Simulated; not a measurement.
**Energy of hypothetical CsCl-type GaP (space group No. 221) less that of zinc-blende GaP, by level of theory**

No measured value is used here.

| level (code) | value (meV/atom) |
|---|---|
| PBE | [?] |
| PBEsol | 672 |
| PBE-D3(BJ) | 677 |
| r²SCAN | 986 |

### Question
Fill in the missing entries.

### Answer

- PBE, value (meV/atom): 757

Each level is taken at its own relaxed cell. The program's density-functional and Hartree–Fock values are scalar-relativistic unless marked +SOC, with PAW data made under PBE.
